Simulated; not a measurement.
Functionals compared on N on the 1x1 (0001) surface of hexagonal WC (cut with top plane W), one in a 2x2 cell, started at the site 'bridge W-W (span 2.9 Å)', in the program (plane waves, PAW). The structure was relaxed with PBE; the other rows are single points on it, each with its references at the same level. Cutoff 420 eV (500 eV for r2SCAN).

Host crystal: hexagonal WC, a metal or without a clear band gap (PBE).

Set-up: 29 atoms, 8.4 Å thick at the start under the adsorbate (thin: gaps and levels are the slab's own); mesh 6x6x1; 0.1 eV smearing; dipole correction on; 12 atoms held, the rest relaxed; symmetry of the start imposed; no spin, no spin-orbit, no U, no dispersion correction. At the end it is bonded to 3 W. In PBE it is, or lies within 0.03 eV of, the lowest of the starts that converged. These notes are the PBE run's. Adsorption energies are against ½ N2(g). A negative adsorption energy means that the adsorbate is more stable on the surface than in its reference.

```csv
functional,adsorption energy (eV),work function of the top face (eV),change of the work function (eV),rough cost of the single point
PBE,-1.94,5.25,0.36,–
RPBE,-1.66,5.11,0.33,about 4 core-minutes (a rough figure)
r2SCAN,-2.12,5.34,0.28,around 6 core-minutes (rough)
```

The program is a code for electronic structure.
